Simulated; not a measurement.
Consider this model of amorphous Hf18O39W.

```
Hf18WO39
1.0
    9.12196     0.09464    -0.44505
    0.09464     9.07363    -0.69389
   -0.44505    -0.69389     9.19259
Hf O W
18 39 1
Direct
  0.24608   0.10136   0.79464
  0.84857   0.75268   0.07742
  0.97223   0.64087   0.43909
  0.18280   0.89812   0.06276
  0.93513   0.01498   0.35826
  0.93506   0.17162   0.00499
  0.32220   0.14469   0.45043
  0.59534   0.21594   0.80318
  0.53612   0.90496   0.22404
  0.94310   0.28316   0.61604
  0.39884   0.53953   0.36315
  0.71945   0.30671   0.30126
  0.66055   0.53853   0.67872
  0.24775   0.71881   0.68689
  0.38040   0.22660   0.12398
  0.46444   0.57166   0.01772
  0.54125   0.85891   0.56968
  0.87649   0.85123   0.73324
  0.38680   0.20994   0.66630
  0.51762   0.01910   0.44329
  0.44588   0.10781   0.92372
  0.00866   0.39159   0.03144
  0.33003   0.92046   0.62934
  0.72878   0.24080   0.98462
  0.57440   0.14445   0.21298
  0.79168   0.17122   0.45415
  0.38174   0.80021   0.06748
  0.29281   0.33853   0.94135
  0.89479   0.44347   0.47444
  0.27937   0.54879   0.14823
  0.72895   0.72188   0.57640
  0.93576   0.87634   0.50914
  0.78518   0.68827   0.84064
  0.49460   0.74031   0.35222
  0.67848   0.00047   0.72075
  0.32180   0.03169   0.23201
  0.89050   0.62041   0.23239
  0.59249   0.43746   0.45746
  0.76109   0.91969   0.22613
  0.45969   0.65081   0.62105
  0.06392   0.68397   0.99394
  0.63205   0.70695   0.07911
  0.00590   0.13749   0.77188
  0.18747   0.89562   0.83722
  0.75278   0.33182   0.70535
  0.05168   0.87977   0.22134
  0.91298   0.19506   0.22161
  0.17274   0.12443   0.02668
  0.32126   0.31836   0.34216
  0.19898   0.61813   0.45695
  0.91839   0.94079   0.96107
  0.10692   0.14599   0.49553
  0.55344   0.45694   0.83961
  0.06900   0.42963   0.76257
  0.29472   0.59922   0.85198
  0.02748   0.69048   0.67147
  0.52730   0.42138   0.17540
  0.14039   0.49181   0.95466
```

Methods: PBE, scalar-relativistic without spin-orbit coupling; r2SCAN, scalar-relativistic without spin-orbit coupling; HSE06, scalar-relativistic without spin-orbit coupling. Neutral PBE cell, which sets geometry, pressure and energy: sampling: a 2×2×2 Γ-centred mesh; Fermi-Dirac width 0.02 eV; no spin polarisation. Exact exchange is cut at the faces of this 9 Å cell, which leaves hybrid gaps a finite-size error.

A CHGNet melt-quench gave the starting glass, which DFT then relaxed. O atoms were pushed apart during the dynamics, to hinder bonds among them. The hot cell started wider than the set density and was brought back towards it in steps. It is the lowest in DFT energy of 2 quenches. It is a model cell: composition and starting density were chosen by hand, and all elements were melted together. No dispersion term was used. Cooling ran many orders faster than in experiment, which tends to leave more defects and strain. Values belong to this one cell and scatter from quench to quench. The volume was held where the preparation left it and the shape relaxed.

**Question.** Give the pressure, the energy against reference phases and the spacing of the highest filled and lowest empty levels.

**Answer.** 
```json
{
 "Pressure on a 2×2×2 Γ-centred mesh": "2.9 kbar",
 "Largest force and stress component on that mesh (the relaxation ran on the zone centre alone)": "0.12 eV/Å and 0.3 GPa",
 "Energy relative to HfO2 (P2_1/c) + WO3 (P4/nmm) (lowest mix at this level among the phases computed, not always the ambient ones)": "0.160 eV/atom",
 "Gap between localised states on a 2×2×2 Γ-centred mesh (PBE)": "3.22 eV",
 "Gap between localised states at the zone centre (PBE)": "3.27 eV",
 "Gap between localised states at the zone centre (r2SCAN)": "3.61 eV",
 "Gap between localised states at the zone centre (HSE06)": "4.70 eV",
 "Distance between the nearest levels spread over more than a fifth of the atoms or a third of the atoms of their main element (six at least) (PBE, zone centre)": "4.22 eV"
}
```

**Question.** At PBE and the zone centre, how localised are the states just below and above the Fermi level (participation number: the atoms over which a state spreads)?

**Answer.** The highest filled state is spread over 6.8 atoms' worth, largest on O30, with weights by element (charge in smoothed Voronoi cells) O 0.96, Hf 0.04, W 0.00. The lowest empty state is spread over 4.2 atoms' worth, largest on W58, with weights by element (charge in smoothed Voronoi cells) W 0.46, O 0.41, Hf 0.13.

At PBE the levels at both edges of the gap are localised (band-tail or defect states), and the nearest spread-out levels lie 4.2 eV apart at the zone centre.

Bonds are counted up to Hf-Hf 3.34 Å, Hf-O 2.54 Å, Hf-W 3.19 Å, O-O 1.58 Å, O-W 2.51 Å, W-W 3.04 Å. Two cations that share two anions don't count as bonded, nor two that share one unless they lie closer than Hf-Hf 3.25 Å, Hf-W 3.10 Å, W-W 2.95 Å.

Added carriers, by PBE, scalar-relativistic without spin-orbit coupling on the zone centre alone. Charged cells keep the cell fixed and stand in a uniform background, with no image correction, at a width of 0.01 eV; where the count is odd the moment is locked at 1 μB, unless the neutral cell bore moments. Each starts from the undistorted neutral geometry alone. PBE's self-interaction favours spread-out carriers, so it can miss traps that a hybrid finds.

**Question.** What happens at PBE when the cell takes an extra electron and the atoms relax?

**Answer.** Relaxation lowers the charged cell by 0.48 eV. The largest moves are O30 0.15 Å, O43 0.13 Å, O54 0.11 Å, O55 0.10 Å. The level that holds the added charge spreads over 4.3 atoms' worth, most on W58 (weight 0.45): a localised (trapped) carrier, which neighbours of that atom can share. No bond crosses its cut-off with a change of over 0.15 Å (metal-metal contacts aside). Made neutral again at that geometry, the cell lies +0.56 eV from the neutral start.

**Question.** What happens at PBE when the cell takes a hole and the atoms relax?

**Answer.** Relaxation lowers the charged cell by 0.23 eV. The largest moves are O28 0.33 Å, O54 0.21 Å, Hf11 0.17 Å, O22 0.12 Å. The level that was emptied spreads over 3.0 atoms' worth, most on O30 (weight 0.53): a localised (trapped) carrier, which neighbours of that atom can share. Bonds broken: Hf1-O28. Bonds formed: Hf16-O28. Made neutral again at that geometry, the cell lies +0.84 eV from the neutral start.
